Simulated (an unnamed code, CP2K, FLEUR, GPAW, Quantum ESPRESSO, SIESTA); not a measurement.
# Code comparison for ScZnPd (Cmcm, 6 atoms in the cell)

Self-consistent single point.

```
ScZnPd
1.0
    2.14653    -4.55886     0.00000
    2.14653     4.55886     0.00000
    0.00000     0.00000     5.25138
Sc Zn Pd
2 2 2
Cartesian
  2.14653  -1.88582   3.93853
  2.14653   1.88582   1.31285
  0.00000   0.00000   0.00000
  0.00000   0.00000   2.62569
  2.14653   0.87949   3.93853
  2.14653  -0.87949   1.31285
```

Shared settings, as the unnamed code writes them: kpoints.mp_grid.grid = 5 5 4; scf.occupations.method = gaussian; scf.occupations.width = 0.05 eV. Potentials and cutoffs stand in the table.

```tsv
code	model	pressure (GPa)	largest force (eV/Å)	cutoff
FLEUR	LDA (Perdew-Zunger), all-electron FLAPW (FLEUR), scalar-relativistic valence	–	0.084	Kmax 4.3 1/bohr
GPAW	LDA (Perdew-Wang 92), GPAW PAW datasets LDA (gpaw-data 1.0.1)	-7.05	0.083	800 eV
SIESTA	LDA PW92, numerical atomic orbitals DZP, PseudoDojo LDA standard norm-conserving potentials (rewritten from UPF to PSML)	-10.55	0.053	grid 350 Ry
Quantum ESPRESSO	LDA (PZ), GBRV 1.5 ultrasoft (LDA) pseudopotentials	-7.26	0.085	50 Ry
unnamed code	LDA (PW92), PAW files made with PBE	-7.04	0.079	default
CP2K	LDA (Pade form), GPW, DZVP-MOLOPT-SR-GTH basis, GTH-PADE potentials (GTH_POTENTIALS)	-7.95	0.099	grid 600 Ry
```

Size of the force on each atom (eV/Å): Sizes of forces hide their directions.

```tsv
code	Sc1	Sc2	Zn3	Zn4	Pd5	Pd6
FLEUR	0.084	0.084	0.000	0.000	0.027	0.027
GPAW	0.083	0.083	0.000	0.000	0.030	0.030
SIESTA	0.053	0.053	0.000	0.000	0.031	0.031
Quantum ESPRESSO	0.085	0.085	0.000	0.000	0.008	0.008
unnamed code	0.079	0.079	0.000	0.000	0.027	0.027
CP2K	0.099	0.099	0.000	0.000	0.048	0.048
```

A dash marks a value that a program does not give, or that is left out as unsure.

On the unnamed code's run: spin polarisation is off.

The spread over the programs that give each value: pressure within 3.51 GPa; largest force within 0.046 eV/Å.

SIESTA and CP2K use small atom-centred bases, whose incompleteness enters pressures, forces and empty levels differently from a plane-wave cutoff. FLEUR treats all electrons, but the usual bases taken here (sphere radii, linearisation, local orbitals, empty states) were not tested for convergence, so the values are no reference for the others. The unnamed code's pressure is given at a fixed set of plane waves, as the other plane-wave codes print theirs. The same LDA comes in different parametrisations, which differ slightly. In the pressure, SIESTA (by 3.50) lies more than 1 GPa from the median of the plane-wave programs.

The starting cell comes from a database of computed structures (which also holds hypothetical and non-ambient phases and stackings), without a prior relaxation at this level.

Left out of this page: Elk (not drawn, or without a comparable value).

Keys are those of the unnamed code.
